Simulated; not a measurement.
AlN: energy against strain

AlN (zinc blende, F-43m, 10.671 Å³/atom at rest) under an equal strain ε in the (111) plane with the normal axis free, as in a coherent film. PBE in a plane-wave DFT program (PAW, default set), 420 eV, 13×13×13 Γ-centred mesh, Fermi-Dirac smearing 0.05 eV; ions are relaxed within the symmetry of each cell.

Here s stands for strain and y for E less E0.

| strain (%) | E less E0 (meV/atom) |
|---|---|
| -2.50 | ? |
| -1.25 | 5.11 |
| -0.83 | 2.24 |
| -0.42 | 0.57 |
| 0.00 | 0.00 |
| 0.42 | 0.55 |
| 0.83 | 2.14 |
| 1.25 | 4.84 |

Taking a parabola for y over the 7 complete rows: Least squares gives y = -0.002 - 0.0883·s + 3.1847·s². Residuals (row less fit): 0.026, -0.025, -0.027, 0.002, 0.027, 0.021, -0.024; standard error 0.031 (degrees of freedom: 4). Twice the quadratic coefficient over the volume, 2 × 3.1847 meV × 10⁴ × 0.1602 / 10.671 Å³, is twice the biaxial elastic modulus of this plane = 956 ± 6 GPa.

Q: Estimate the missing y (s = -2.50); what did the run itself give?

A: y = -0.002 - 0.0883 × (-2.50) + 3.1847 × (-2.50)² = 20.123 meV/atom. The calculation gives 20.98 meV/atom, 0.857 meV/atom above the prediction (4.1 % of the range of y in the table). The row lies outside the fitted rows, so this is an extrapolation. From the scatter of the fitted rows alone, a prediction at this place has a standard error of 0.118 meV/atom, so the miss is 7.3 times that.

One order more, fitted to all 13 runs of the series, follows each within 0.01, so the miss is the next term of a smooth law. AlN is here a metastable form; wurtzite is the usual one. Rows are the converged runs of the series near zero and its far end; series whose fitted rows scatter by over a few per cent of the range, as at a crossing or softening among them, aren't shown in this form. Most that stay on the fit to the last digits aren't either.
